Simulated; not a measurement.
Defect migration in MgF2 (Pnnm): interstitial H, charge state +1. Calculation: PBE, PAW (plane waves to 420 eV).

72-site cell at the relaxed PBE lattice, the Γ point alone, smearing 0.01 eV, spin-restricted, no finite-size correction. No zero-point or tunnelling terms. The charge state is imposed; whether it is stable for some Fermi level was not computed. Sites that were not tried may lie lower.

Barriers: single points on a 2×2×2 k-point mesh shifted by half a step at the bands' geometries.

The step: several atoms move together, H the farthest. Atoms about the jump, Cartesian Å from the middle of the jump, before and after:

```
atom     x0     y0     z0     x1     y1     z1
----  -----  -----  -----  -----  -----  -----
H1    -0.08  -0.39  -0.32   0.08   0.39   0.32
F2    -0.72   0.60  -0.32  -0.80   0.83  -0.21
F3     1.44   0.61   1.22   1.09   0.46   1.01
F4     0.56  -1.37  -0.32   0.85  -1.82  -0.33
F5    -1.60  -1.38   1.22  -1.51  -1.32   1.21
Mg6    0.00   2.01   1.30  -0.08   2.27   1.35
F7     1.44   0.61  -1.86   1.36   0.54  -1.86
Mg8    2.43  -0.29  -0.32   2.37  -0.48  -0.40
Mg9   -2.59  -0.48  -0.32  -2.52  -0.49  -0.32
Mg10   0.00   2.01  -1.94   0.00   2.02  -1.92
F11   -1.60  -1.38  -1.86  -1.52  -1.32  -1.85
F12    0.79   2.87  -0.32   0.80   2.89  -0.29
F13   -0.96   1.01   2.74  -0.98   1.10   2.73
Mg14  -0.16  -2.78   1.30  -0.09  -2.77   1.22
F15    0.79  -1.78   2.74   0.83  -1.81   2.75
F16   -3.30   0.58   1.20  -3.33   0.54   1.20
Mg17  -0.16  -2.78  -1.94  -0.09  -2.76  -1.88
Mg18  -2.45  -0.38   2.78  -2.42  -0.37   2.77
```

Task: Predict the transition state.

Result: 
```json
[
 {"atom": "H1", "x": "-0.09", "y": "0.13", "z": "0.10"},
 {"atom": "F2", "x": "-0.80", "y": "0.73", "z": "-0.23"},
 {"atom": "F3", "x": "1.23", "y": "0.50", "z": "1.12"},
 {"atom": "F4", "x": "0.76", "y": "-1.71", "z": "-0.31"},
 {"atom": "F5", "x": "-1.53", "y": "-1.33", "z": "1.20"},
 {"atom": "Mg6", "x": "0.00", "y": "2.15", "z": "1.35"},
 {"atom": "F7", "x": "1.36", "y": "0.55", "z": "-1.85"},
 {"atom": "Mg8", "x": "2.37", "y": "-0.43", "z": "-0.36"},
 {"atom": "Mg9", "x": "-2.60", "y": "-0.54", "z": "-0.32"},
 {"atom": "Mg10", "x": "0.03", "y": "2.05", "z": "-1.96"},
 {"atom": "F11", "x": "-1.55", "y": "-1.34", "z": "-1.84"},
 {"atom": "F12", "x": "0.80", "y": "2.86", "z": "-0.31"},
 {"atom": "F13", "x": "-0.97", "y": "1.06", "z": "2.73"},
 {"atom": "Mg14", "x": "-0.10", "y": "-2.78", "z": "1.24"},
 {"atom": "F15", "x": "0.81", "y": "-1.81", "z": "2.75"},
 {"atom": "F16", "x": "-3.33", "y": "0.54", "z": "1.19"},
 {"atom": "Mg17", "x": "-0.10", "y": "-2.75", "z": "-1.88"},
 {"atom": "Mg18", "x": "-2.43", "y": "-0.38", "z": "2.77"}
]
```
It lies 0.22 eV above the start and 0.052 eV above the end. The saddle point's order was not checked.
